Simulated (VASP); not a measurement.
# BAs: transverse stress against strain

BAs (zinc blende, F-43m, 13.332 Å³/atom and stress up to 0.01 GPa in the relaxed cell, cube axes along x, y and z) under an equal strain ε along x and y, with z held. LDA in VASP (plane waves, PAW), 600 eV, 12×12×12 Γ-centred mesh, Gaussian smearing 0.05 eV; ions are relaxed, or left where forces stay under 0.02 eV/Å, within the symmetry of each cell. Stress is positive for a compressed cell.

Here s stands for strain and y for stress zz.

| strain (%) | stress zz (GPa) |
|---|---|
| -3.00 | ? |
| -1.50 | 2.49 |
| -1.00 | 1.61 |
| -0.50 | 0.78 |
| 0.00 | -0.01 |
| 0.50 | -0.76 |
| 1.00 | -1.47 |
| 1.50 | -2.15 |

The 7 complete rows are fitted with a straight line, y against s. Means: s 0, y 0.070. About the means, the sum of products is -10.810 and the sum of squares of s is 7.0000; the slope is their ratio. Least squares gives y = 0.070 - 1.5443·s. Residuals (row less fit): 0.104, -0.004, -0.062, -0.080, -0.058, 0.004, 0.096; standard error 0.082 (degrees of freedom: 5). The slope gives the elastic constant 2C12 = 154 ± 3 GPa (± standard error of the fit, which holds the terms cut off).

Problem. Predict the withheld y at s = -3.00 from the fit, and compare with the calculation.

Solution. y = 0.070 - 1.5443 × (-3.0) = 4.703 GPa. The calculation gives 5.41 GPa, 0.707 GPa above the prediction (9.4 % of the range of y in the table). The row lies outside the fitted rows, so this is an extrapolation. From the scatter of the fitted rows alone, a prediction at this place has a standard error of 0.128 GPa, so the miss is 5.5 times that.

A polynomial of degree 2 through the 12 other runs of the series gives 5.37 there, so most of the miss is curvature that the fit leaves out. Rows are the converged runs of the series near zero and its far end, less any whose ions stayed unrelaxed beside relaxed ones; series whose fitted rows scatter by over a few per cent of the range, as at a crossing or softening among them, aren't shown in this form. Most that stay on the fit to the last digits aren't either.
